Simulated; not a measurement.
**Migration barriers: Ru vacancy in hcp Ru, neutral cell**

Consider Ru vacancy in hcp Ru, neutral cell. These are PBE, PAW (plane waves to 420 eV) values and carry that method's errors.

Cell of 36 host sites held at the relaxed PBE lattice; a 2×2×2 k-point mesh shifted by half a step along c; Fermi-Dirac width 0.10 eV, spin-restricted; finite-size errors left in. No zero-point or tunnelling terms. Forms of the defect that were not tried may lie lower.

Barriers: single points on a 4×4×4 k-point mesh shifted by half a step along c at the bands' geometries (they differ from the bands' own by up to 0.12 eV, and are uncertain by at least as much).

| Route | Start site over the lowest site run (eV) | Hop (Å) | Forward barrier (eV) | Backward barrier (eV) | Neighbours at the start | Neighbours at the saddle | Saddle order | Forward, on the band's own sampling (eV) |
|---|---|---|---|---|---|---|---|---|
| a nearby Ru atom hops onto the vacant site | 0.00 | 2.61 | 2.24 | 2.24 | Ru at 2.65, 6 Ru at 2.67, 2 Ru at 2.71, 2 Ru at 2.75 Å | 4 Ru at 2.48, 4 Ru at 3.02 Å | not checked, on a symmetry element | 2.36 |

Paths come from climbing-image nudged elastic band runs.  A band can be held on a symmetry element, so unchecked saddle points there may be too high. A further band (a nearby Ru atom hops onto the vacant site, 2.75 Å) gave 2.43 eV forward on its own sampling and 2.21 eV on the denser mesh, but the program raised a doubt about its electronic state, so it is not taken as a result. The order of the two hops changes with the mesh and is not settled here.

The whole set of runs took around 2.1 core-hours (rough).
